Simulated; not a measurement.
# GaP: response to strain

The reference is GaP in the zinc blende structure (space group F-43m, No. 216).

```yaml
crystal:
  lattice:
    - [0.00000, 2.71928, 2.71928]
    - [2.71928, 0.00000, 2.71928]
    - [2.71928, 2.71928, 0.00000]
  atoms:
    - { symbol: Ga, position: [0.00000, 0.00000, 0.00000] }
    - { symbol: P, position: [0.25000, 0.25000, 0.25000] }
```

Cartesian axes are those of the cell as printed.

Strains are applied to the cell and any free atomic positions relax.

The values are results of an electronic-structure code, PBEsol, PAW, cutoff 420 eV, without spin-orbit coupling, not measurements.

Notes on the quantities. energy relative to the base: free energy F; pressure: mean of the normal stresses, compression positive.

```tsv
variant	energy relative to the base	band gap	pressure	gap character	smallest direct gap
base	0 meV/atom	1.45 eV	0.00 GPa	–	1.80 eV
tensor shear ε_xy = +0.86 %	+1.2 meV/atom	1.35 eV	0.01 GPa	indirect, Γ → k = (0.455, 0.455, 0) in the run's primitive reciprocal basis	1.72 eV
tensor shear ε_xy = +2.00 %	+6.8 meV/atom	1.10 eV	0.04 GPa	indirect, Γ → X	1.57 eV
tensor shear ε_xy = +1.71 %	+4.9 meV/atom	1.17 eV	0.03 GPa	indirect, Γ → X	1.61 eV
tensor shear ε_xy = +0.29 %	+0.1 meV/atom	1.44 eV	0.00 GPa	indirect, Γ → k = (0.455, 0.455, 0) in the run's primitive reciprocal basis	1.77 eV
tensor shear ε_xy = +1.14 %	+2.2 meV/atom	1.30 eV	0.01 GPa	indirect, Γ → X	1.68 eV
tensor shear ε_xy = +0.57 %	+0.5 meV/atom	1.40 eV	0.00 GPa	indirect, Γ → k = (0.455, 0.455, 0) in the run's primitive reciprocal basis	1.75 eV
tensor shear ε_xy = +1.43 %	+3.5 meV/atom	1.23 eV	0.02 GPa	indirect, Γ → X	1.65 eV
```

Whether these cells are dynamically stable was not tested. Labels are those of the standard path for the cell's own space group. The point k = (0.455, 0.455, 0) is the one next to X on the 11 × 11 × 11 k-mesh, so the place of the conduction-band minimum is known only to about the mesh's spacing, and its sudden move to X comes from this sampling.
